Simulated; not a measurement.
Take PbZrO3 (space group R3c, No. 161; a = 5.912 Å, c = 14.697 Å (hexagonal axes); a hypothetical phase, not in the database extracts checked) as the base.

(Cell as relaxed with PBE.)

Levels (PAW): PBE (420 eV, no SOC); PBEsol (420 eV, no spin-orbit coupling).

Each level relaxes its own structure.

```
base                      PBE    PBEsol
-------------------  --------  --------
volume per atom      14.83 Å³  14.22 Å³
lattice parameter a   5.912 Å   5.843 Å
band gap              3.06 eV   2.95 eV
```

Perturbation: every lattice vector is shortened by 2.18 %, atoms relaxed at fixed cell.

```json
[
 {"quantity": "band gap", "PBE": "2.97 eV", "PBEsol": "2.87 eV"},
 {"quantity": "energy relative to the base (free energy F)", "PBE": "+22 meV/atom", "PBEsol": "+26 meV/atom"},
 {"quantity": "largest internal atomic displacement", "PBE": "0.127 Å", "PBEsol": "0.106 Å"},
 {"quantity": "pressure (mean of the normal stresses, compression positive)", "PBE": "8.33 GPa", "PBEsol": "10.08 GPa"}
]
```

PBE's band gap lies 0.10 eV above PBEsol's; PBE's energy relative to the base lies 4.1 meV/atom below PBEsol's; PBE's largest internal atomic displacement lies 0.021 Å above PBEsol's; PBE's pressure lies 1.75 GPa below PBEsol's. Neither level is exact; PBEsol is the comparison here, not a measurement.

With Pb present, leaving out spin-orbit coupling can change the band edges. The cells carry an imposed strain or load. No phonon test of stability was made.
